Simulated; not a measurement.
## By hand: formation energy of the neutral Ti_i in Si (diamond, Fd-3m)

We look at the formation energy of the neutral Ti_i in Si (diamond, Fd-3m). Reaction: Ti (hcp) + 64 Si (diamond) → cell A.

A: a supercell of 64 sites of Si (diamond, Fd-3m) with Ti off the lattice sites (10 Si at 2.48–2.77 Å); spin state with PBE: net moment 2.4 μB a cell.

Setting: static, neutral cells (PAW) whose structures rest at the PBE level. The program runs with its PAW set soft_1. Other levels take these structures. The lattices are those relaxed with PBE, so at other levels the solids can be strained, which adds to the spread. Larger cells are relaxed from a start prepared with the learned potential CHGNet till forces fall under 0.03 eV/Å, which some starts already meet. A dispersion term (D3(BJ), or D4 for r2SCAN) was computed beside these levels and is taken off wherever the name lacks it. Space groups of crystals are read within 0.01 Å. No search over spin orders was made beyond those shown. Mesh and cell size may move defect energies by 0.1 eV or more.

Total energies of the cells in eV, at zero smearing width. They compare only within one column; the weights balance every element.

```
cell          atoms  weight        r2SCAN     r2SCAN+D4
------------  -----  ------  ------------  ------------
A: Si:Ti_i       65      +1  -43403.19653  -43410.84907
Ti (hcp)          2    −1/2   -5008.74349   -5008.87795
Si (diamond)     64      −1  -40900.03559  -40907.52368
```

r2SCAN: (-43403.19653) − 1/2 × (-5008.74349) − (-40900.03559) = 1.211 eV.

r2SCAN+D4: (-43410.84907) − 1/2 × (-5008.87795) − (-40907.52368) = 1.114 eV.

What follows from the r2SCAN value: With the reservoirs of the reaction as written, and without entropy terms or charged states, the share of sites that hold the defect in equilibrium is exp(−1.21 eV/k_BT) = 8.0×10^-7 at 1000 K.
